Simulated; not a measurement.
Consider a (110) superlattice of 4 layers of GaSb and 14 of InAs (both in the zinc blende type), in-plane lattice that of InP (its relaxed cell came out slightly off cubic, a numerical artefact, without which the two in-plane strains of each material would be equal); the cell holds Ga4Sb4In14As14.

Computed with PBE (plane waves to 420 eV, PAW). Scalar-relativistic, without spin–orbit coupling; with elements this heavy it can move edges by tenths of an eV. Its k-point mesh 7×5×1, Fermi–Dirac width 0.01 eV.

Q: Predict its period and gap.

A: 
- period: 40.50 Å
- in-plane lattice vector: 4.215 Å
- strain of bulk GaSb held on this lattice, in plane and along the normal: -4.09 and -4.17 %, then +2.89 %
- strain of bulk InAs held on this lattice, in plane and along the normal: -3.66 and -3.74 %, then +2.90 %
- PBE gap of the superlattice over the mesh and some points off it: 0.10 eV (an upper bound, as the band edges may lie between these points; the mesh alone gives 0.25 eV)
